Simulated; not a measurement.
NH2 on the 1x1 (10-10) surface of wurtzite AlN (cut with top plane Al + N), one in a 2x1 cell, started at the site 'top Al'

Host crystal: wurtzite AlN, with a band gap (PBE, scalar-relativistic without spin-orbit coupling).

The numbers are results of r2SCAN, at the PBE geometry and the start's symmetry (plane waves to 500 eV, PAW), not measurements.

Slab: 35 atoms, 8.9 Å thick at the start under the adsorbate (thin: gaps and levels are the slab's own); k 3x4x1, smearing 0.01 eV, dipole-corrected; single point; on the structure that PBE left under its start's symmetry; spin-polarised, ending with about 1.0 μB a cell; orders that need a larger cell were not tried, no spin-orbit, no U, no dispersion correction. The program's check for a lower electronic state was not made. It is one chosen start, not shown to be the lowest state of the adsorbate.

```yaml
adsorption energy against NH3(g) − ½ H2(g) at the same level: 0.040 eV
change_of_the_step_from_the_bottom_to_the_top_vacuum_level_against_the_clean_slab: -0.42 eV
height of the binding atom over the mean of the host atoms within 0.3 Å of the top one: 3.221 bohr
magnetic_moment_of_the_cell: 1.00 μB
nearest_host_atoms_of_the_binding_atom: Al at 1.85 Å, N at 2.89 Å, N at 3.01 Å
note: in the relaxation the adsorbate left its starting site by 1.1 Å
```

A negative adsorption energy means that the adsorbate is more stable on the surface than in its reference.
